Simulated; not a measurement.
# SiC: response to strain

The parent structure is SiC in the wurtzite structure (space group P6_3mc, No. 186; a = 3.076 Å, c = 5.048 Å).

Strains are applied to the cell and any free atomic positions relax.

Calculations: PBEsol (PAW, scalar-relativistic without spin-orbit coupling).

Notes on the quantities. energy relative to the base: free energy F.

| isotropic strain (%) | energy relative to the base (meV/atom) |
|---|---|
| 0 | 0.0 |
| 0.6 | 2.3 |
| 1.2 | 9.0 |
| 1.8 | ? |
| 2.4 | 34.7 |
| 3 | 53.4 |

**Question.** Fit ΔE = Aε² + Bε³ (ε in %) to the rows shown and predict the withheld row.

**Answer.** Least squares on the printed values gives A = 6.42 and B = -0.16 meV/atom (largest residual 0.0 meV/atom); this predicts 19.9 meV/atom, and the run gives 19.9 meV/atom, in agreement.

No phonon test of stability was made.
